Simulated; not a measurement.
Structures of equal composition on the (113) surface of silicon: 1 pair of surface atoms bonded, Ge on all surface atoms, no caps; 1 pair of surface atoms bonded, Ge on all atoms bonded under the surface atoms, no caps. The slabs share one bottom face, and each structure is named by its start. These are constructed structures in small cells; real faces may alloy, dewet or reconstruct in larger ones, and not all known structures of the face are among them. Slabs of about 17 Å, Fermi-Dirac smearing of 0.025 eV. Bottom of the slabs: built like the top, H on every dangling bond, free. Relaxed from the named starts with such symmetry as they have, on meshes of like density; energies extrapolated to zero smearing; spin only where a row says so; no spin-orbit coupling, no U. Brackets mark spin-polarised runs, whose order is one that fits the cell. Where a second, spin-polarised start was run, the lower counts.

Level of theory: PBE (plane waves to 420 eV, PAW).

Rank these by energy per 1x1 cell (lowest first), as PBE gives it.

1 pair of surface atoms bonded, Ge on all surface atoms, no caps (0.000 eV, gap 0.55 eV on the mesh), 1 pair of surface atoms bonded, Ge on all atoms bonded under the surface atoms, no caps (0.533 eV, gap 0.62 eV on the mesh)
